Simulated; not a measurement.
Number of S neighbours of Sn in related cells

A. SnS2 (CdI2 type, P-3m1)
B. SnS (Pnma)

Computed with an electronic-structure code (plane waves, PAW), its PAW set soft_1. Each column's cells are at rest at that level; cells on a host keep its relaxed lattice. The structures are the rest points that the relaxations reached, not proven lowest. Atoms count as bonded under 1.18 times the sum of their covalent radii (1.35 for H and a metal); two metal atoms count in their first shell alone, and not where both have two or more other neighbours (but for close pairs of Ga, In, Hg or Tl). Mixed cases give the mean and the count of atoms with each number.

| system | PBE+D3(BJ) |
|---|---|
| A | 6 |
| B | 3 |

With PBE+D3(BJ) the value of A exceeds that of B by 3.

The program is a quantum-chemistry and plane-wave code.
